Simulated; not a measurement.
**Step by step: energy of the reaction between neutral defects in Al (fcc, Fm-3m)**

We look at the energy of the reaction between neutral defects in Al (fcc, Fm-3m). Reaction: cell B → cell A + Al (fcc). The sign is products less reactants.

A: a supercell of 108 sites of Al (fcc, Fm-3m) with one empty Al site amid 11 Al and one Cu; Cu on an Al site (11 Al at 2.78–2.82 Å); the closest two of these centres are 2.9 Å apart; spin state with PBE: run without spin.

B: a supercell of 108 sites of Al (fcc, Fm-3m) with Cu on an Al site (12 Al at 2.82 Å); spin state with PBE: run without spin.

Method: PAW, neutral cells at 0 K with nuclei at rest, on structures from PBE. The program runs with its default PAW set. Other levels take these structures. The lattices are those relaxed with PBE, so at other levels the solids can be strained, which adds to the spread. Larger cells are relaxed from a start prepared with the learned potential CHGNet, on a coarser mesh till forces fall under 0.03 eV/Å, which some starts already meet. A dispersion term (D3(BJ), or D4 for r2SCAN) was computed beside these levels and is taken off wherever the name lacks it. The PAW files were made for PBE and serve at the other functionals too. Space groups of crystals are read within 0.01 Å. Cell A has symmetry Amm2 within 0.02 Å and got no random move, so less symmetric positions, which may lie lower, weren't tried. Cell B has symmetry Pm-3m within 0.02 Å and got no random move, so less symmetric positions, which may lie lower, weren't tried.

Total energies of the cells in eV, at zero smearing width. They compare only within one column; the weights balance every element.

| cell | atoms | weight | PBE | LDA |
|---|---|---|---|---|
| A: Al:Cu_Al + V_Al | 107 | +1 | -63599.48029 | -60918.66560 |
| B: Al:Cu_Al | 108 | −1 | -64137.59783 | -61432.31692 |
| Al (fcc) | 108 | +1/108 | -58049.82148 | -55389.58123 |

PBE: (-63599.48029) − (-64137.59783) + 1/108 × (-58049.82148) = 0.619 eV.

LDA: (-60918.66560) − (-61432.31692) + 1/108 × (-55389.58123) = 0.785 eV.

What follows from the PBE value: Per mole of the reaction as written, 0.619 eV × 96.485 = 59.7 kJ.
